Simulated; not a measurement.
**Cu3N: energy against volume**

Cu3N (anti-ReO3 type, Pm-3m, 12.879 Å³/atom and stress up to 0.01 GPa in the relaxed cell, cube axes along x, y and z) under hydrostatic pressure, with the cell free. LDA in a plane-wave DFT program (PAW, default set), 420 eV, 13×13×13 Γ-centred mesh, Fermi-Dirac smearing 0.05 eV; ions are relaxed, or left where forces stay under 0.02 eV/Å, within the symmetry of each cell. Against the start cell, which lies near the measured one, the relaxed cell differs by -6.6 % in volume; the values below rest on it.

Here V stands for volume and E for E less E0.

```
volume (Å³/atom)  E less E0 (meV/atom)  pressure (GPa)
----------------  --------------------  --------------
13.0580                           1.12           -2.00
12.9666                           0.27           -1.00
12.8786                           0.00            0.00
12.8032                           0.22            0.89
12.7048                           1.14            2.09
12.5196                           4.98            4.50
12.2091                          18.06            9.00
11.8512                              ?               ?
```

Taking the third-order Birch-Murnaghan form, a cubic in V^(-2/3) for E over the 7 complete rows: With u = V^(-2/3) - 0.1834, the rows have u = -0.0030641, -0.0022176, -0.0013932, -0.0006793, 0.0002629, 0.0020697, 0.0052011. Least squares gives E = 0.813 + 1156.7·u + 412143·u² + 583396·u³. Residuals (row less fit): -0.001, 0.002, 0.000, 0.003, -0.006, 0.002, 0.000; standard error 0.004 (degrees of freedom: 3). Its minimum lies at u = -0.0014075, so V0 = (0.1819925)^(-3/2) = 12.88. There d²E/du² = 819400 and d³E/du³ = 3500000, so B0 = (4/9) × 12.88^(-7/3) × 819400 × 0.160218 = 150 GPa (the last factor turns the table's units into GPa), and B0' = 4 + (2/3) × 0.1819925 × (3500000)/819400 = 4.5. B0' rests on the cubic coefficient alone and has a standard error of 0.1 from these residuals.

Q: Estimate the missing E (V = 11.8512); what did the run itself give?

A: u = 0.0089793, so E = 0.813 + 1156.7 × 0.0089793 + 412143 × 0.0089793² + 583396 × 0.0089793³ = 44.852 meV/atom. The calculation gives 44.81 meV/atom, 0.042 meV/atom below the prediction (0.1 % of the range of E in the table). The row lies outside the fitted rows, so this is an extrapolation. The scatter of the fitted rows lies at the last printed digit.

This level leaves no gap over 0.05 eV at pressure -2.0, -1.0, 0.0, 0.9, 2.1, 4.5, 9.0, 15.0 GPa. The start is a measured cell from the literature; how it stands against other phases or cation orders wasn't checked. Other structures, which can take over under pressure, weren't tried. The same form fitted to the pressure column gives B0' = 4.6; series where the two differ by over 0.4 aren't shown. Rows are the converged runs of the series near zero and its far end, less any whose ions stayed unrelaxed beside relaxed ones; series whose fitted rows scatter by over a few per cent of the range, as at a crossing or softening among them, aren't shown in this form.
